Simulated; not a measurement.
Results of PBE0 form with 10 % exact exchange (PAW) for HfO2 (model structure, from the CdI2 type, P-3m1, No. 164).

Run with plane-wave cutoff 460 eV, 9×9×6 k mesh (along the axes of the cell as run), Fermi–Dirac smearing 0.01 eV, scalar-relativistic PAW data made under PBE.

Cell (relaxed with PBE-D3(BJ)):

HfO$_{2}$ is modelled in the trigonal space group P-3m1 (No. 164), the CdI2 type structure, Pearson symbol hP3. Cell: a = 3.240 Å, b = 3.240 Å, c = 4.664 Å, α = 90.00°, β = 90.00°, γ = 120.00°. Hf on 1a has 6 O at 2.108 Å (octahedral). O on 2d sees 3 Hf at 2.108 Å (trigonal pyramidal). (Neighbours: up to the widest gap in distance over summed covalent radii, below 1.35, at either atom; cation-cation and far metal-metal contacts left out.)

Question: Give the computed band gap, smallest direct gap on the k points sampled and direct gap at Γ.

Answer: 
band gap: 5.42 eV
smallest direct gap on the k points sampled: 5.83 eV
direct gap at Γ: 6.13 eV

Note: the cell keeps the symmetry of its start, so it can be a saddle point; cell and atoms aren't relaxed at this level (largest force 0.19 eV/Å, pressure 0.6 GPa); the spacing of the layers comes from the PBE-D3(BJ) relaxation, which includes dispersion.

Spin–orbit coupling is not included.

Computed values are for the static lattice.

Cost on a shared machine: roughly 7 core-minutes.

A model structure was made by putting elements into a prototype or built by hand; it is no filed structure, need not be a known phase, and can be a saddle point held by its symmetry.
